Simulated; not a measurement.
The reference is ZrN in the rock salt structure (space group Fm-3m, No. 225; relaxed with 0.1 eV smearing).

```yaml
crystal:
  lattice:
    - [0.00000, 2.29322, 2.29322]
    - [2.29322, 0.00000, 2.29322]
    - [2.29322, 2.29322, 0.00000]
  atoms:
    - { symbol: N, position: [0.00000, 0.00000, 0.00000] }
    - { symbol: Zr, position: [0.50000, 0.50000, 0.50000] }
```

Cartesian axes are those of the cell as printed.

The values are results of DFT with r2SCAN, PAW potentials and a 500 eV plane-wave cutoff, no spin-orbit coupling, not measurements.

Strains are applied to the cell and any free atomic positions relax; under stress the whole cell relaxes.

One change was made to it. Results:

| quantity | base | after |
|---|---|---|
| shortest interatomic distance | 2.293 Å | 2.269 Å |
| energy relative to the base (free energy F) | 0 meV/atom | +10 meV/atom |

### Question
What was done to the base?
A) uniaxial stress, 3 GPa compression along z
B) strain tensor (xx, yy, zz, yz, xz, xy) = (+0.55, −1.08, +0.08, −1.56, −0.49, +1.13) %
C) uniaxial strain ε_yy = −0.16 %

### Answer
B, strain tensor (xx, yy, zz, yz, xz, xy) = (+0.55, −1.08, +0.08, −1.56, −0.49, +1.13) %. For comparison, the energy relative to the base in the other runs: uniaxial strain ε_yy = −0.16 % gives +0.1 meV/atom; uniaxial stress, 3 GPa compression along z gives +0.6 meV/atom.

Stability under load was not tested beyond the relaxation. The final runs are not spin-polarised. An odd electron count without spin: ZrN.
